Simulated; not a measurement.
A structure of hcp Zr, six planes-slab (6 atoms) off equilibrium:

```
CELL_PARAMETERS angstrom
      3.19000     0.00000     0.00000
     -1.59500     2.76262     0.00000
      0.00000     0.00000    30.76000
ATOMIC_POSITIONS crystal
  Zr 0.33333 0.66667 0.29259
  Zr 0.66667 0.33333 0.37555
  Zr 0.33333 0.66667 0.45852
  Zr 0.66667 0.33333 0.54148
  Zr 0.33333 0.66667 0.62445
  Zr 0.66667 0.33333 0.70741
```

All values below come from PBE+D3(BJ) (plane waves to 420 eV, PAW). Spin–orbit coupling is left out. Its k-point mesh 18×18×1, Fermi–Dirac width 0.05 eV.

Question: What forces act on the atoms (eV/Å, in the order given)?

Answer: 
| atom | Fx | Fy | Fz |
|---|---|---|---|
| Zr1 | 0.000 | 0.000 | 0.421 |
| Zr2 | 0.000 | 0.000 | -0.489 |
| Zr3 | 0.000 | 0.000 | -0.023 |
| Zr4 | 0.000 | 0.000 | 0.023 |
| Zr5 | 0.000 | 0.000 | 0.489 |
| Zr6 | 0.000 | 0.000 | -0.421 |
